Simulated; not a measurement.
Take AlP in the zinc blende structure (space group F-43m, No. 216; a = 5.479 Å) as the base. Axes: x, y, z lie along the cube axes.

All numbers come from r2SCAN, scalar-relativistic without spin-orbit coupling.

Base values:

| Property | Result |
|---|---|
| Shortest interatomic distance | 237.2 pm |
| Band gap | 1.93 eV |

It is then changed as follows: a free-standing slab of 1 layer (2 atoms, 2 a layer) is cut normal to [110], with 15 Å of vacuum and the in-plane cell held at bulk.

Problem. Estimate the effect on the shortest interatomic distance, gap character and band gap.

Solution. The shortest interatomic distance decreases by 20.1 pm, from 237.2 pm to 217.1 pm; the gap character comes out as direct at U; the band gap drops by 1.26 eV to 0.67 eV.

Gaps are read on the SCF mesh and a high-symmetry path. Stability against distortions was not tested. Labels are those of the standard path for the cell's own space group.
